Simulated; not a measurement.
The (11-21) surface of WC-type MoN in its 1x1 cell (cut with top plane Mo, bottom plane Mo), outermost plane spacing 0.64 Å in the ideal cut (one of several cuts of this face), with 1 Mo a cell over the bulk's ratio

All values below come from PBE (plane waves to 420 eV, PAW).

Set-up: 17 atoms, Mo9N8, 10.3 Å thick at the start (thin: gaps and levels are the slab's own); mesh 10x10x1; 0.1 eV smearing; dipole correction on; all atoms relaxed; held to the start's symmetry, so lower structures may exist; no spin, no spin-orbit, no U.

| Property | Value |
|---|---|
| work function of the top face | 3.59 eV |
| energy released by relaxation | 0.66 eV |
| cost | roughly 9 core-minutes |
